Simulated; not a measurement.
The structure below was relaxed with PBE/PAW, no spin-orbit coupling.

Space group Im-3m (No. 229); a = b = c = 4.3847 Å, α = β = γ = 90.00°

```json
[
 {"atom": "Ca", "site": "2a", "symmetry": "m-3m", "x": "0.0000", "y": "0.0000", "z": "0.0000"}
]
```

### Question
Write out a cell with all atoms.

### Answer
```cif
data_Ca2
_chemical_formula_sum 'Ca2'
_space_group_name_H-M_alt 'P 1'
_space_group_IT_number 1
_cell_length_a 4.38469
_cell_length_b 4.38469
_cell_length_c 4.38469
_cell_angle_alpha 90.000
_cell_angle_beta 90.000
_cell_angle_gamma 90.000
loop_
_space_group_symop_operation_xyz
  'x, y, z'
loop_
_atom_site_label
_atom_site_type_symbol
_atom_site_fract_x
_atom_site_fract_y
_atom_site_fract_z
_atom_site_occupancy
Ca1 Ca 0.00000 0.00000 0.00000 1
Ca2 Ca 0.50000 0.50000 0.50000 1
```
This is the conventional cell.

No phonon test of stability was made. The cell was made from Rb by this change: Rb → Ca; the result is a model cell. This is not the structure that Ca has at room temperature and ambient pressure.
